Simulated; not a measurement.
The parent structure is Rh in the fcc (Cu type) structure (space group Fm-3m, No. 225).

```
CELL_PARAMETERS angstrom
      0.00000     1.91503     1.91503
      1.91503     0.00000     1.91503
      1.91503     1.91503     0.00000
ATOMIC_POSITIONS crystal
  Rh 0.00000 0.00000 0.00000
```

The other end (x = 1) is Bi in the fcc (Cu type) structure (space group Fm-3m, No. 225): 31.80 Å³/atom, gap zero; this end may not be an ambient phase.

All numbers come from PBE, scalar-relativistic without spin-orbit coupling.

Bi replaces a fraction x of Rh; each row is one arrangement (x, atoms in the cell, starting space group or random), fully relaxed.

One change was made to it. Results:

| quantity | base | after |
|---|---|---|
| deviation of the volume from the linear (Vegard-type) interpolation | – | -3.3 % |
| mixing energy (to 0.01 eV only: unlike meshes or grids) | – | -0.19 eV/atom |
| shortest interatomic distance | 2.708 Å | 2.938 Å |

### Question
Which of these changes matches the shifts?
A) x(Bi) = 0.75, 4 atoms, P4/mmm
B) x(Bi) = 0.25, 4 atoms, I4/mmm
C) x(Bi) = 0.333, 3 atoms, P-3m1

### Answer
A, x(Bi) = 0.75, 4 atoms, P4/mmm. For comparison, the mixing energy in the other runs: x(Bi) = 0.25, 4 atoms, I4/mmm gives +0.04 eV/atom; x(Bi) = 0.333, 3 atoms, P-3m1 gives +0.34 eV/atom.

These are small ordered cells, not random alloys; other orderings at the same x differ. No symmetry-breaking start was tried, so stability is untested. No spin polarisation for Bi3Rh, BiRh3 and BiRh2.
